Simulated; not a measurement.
Consider the surface energy of the Ag(111) slab, the mean of its two faces. Reaction: 7 Ag (fcc) → cell A.

A: a slab of Ag (fcc, Fm-3m) cut along (111), 7 atoms, hexagonal cell of 2.93 Å (7.4 Å²), symmetry P-3m1, 14.3 Å thick under 16 Å of vacuum, in-plane vectors held at the crystal's; planes from bottom to top: Ag × 7; all atoms within 0.5 Å of the crystal's sites, so no reconstruction; spin state with PBE: run without spin.

Setting: static, neutral cells (PAW) whose structures rest at the PBE level. The program runs with its default PAW set. Other levels take these structures. The lattices are those relaxed with PBE, so at other levels the solids can be strained, which adds to the spread. A dispersion term was computed beside PBE (D3(BJ)) and r2SCAN (D4) only and is taken off here, so no level includes one.

Measured surface energy, not of this face alone: 1.25 J/m² (liquid surface tension extrapolated to 0 K by a phenomenological method; average over faces; as tabulated in Patra and co-workers, 2017, arXiv:1702.08515). It is no value for one ideal face, so it sets the scale and ranks no level.

What do the levels (PBE, LDA, PBEsol, RPBE, r2SCAN) give beside the measured value?


```csv
Method,computed (J/m²),computed less measured
PBE,0.76,-0.49
LDA,1.15,-0.10
PBEsol,1.01,-0.24
RPBE,0.57,-0.68
r2SCAN,0.93,-0.32
```

The levels span 0.58 J/m², from RPBE (0.57) to LDA (1.15).
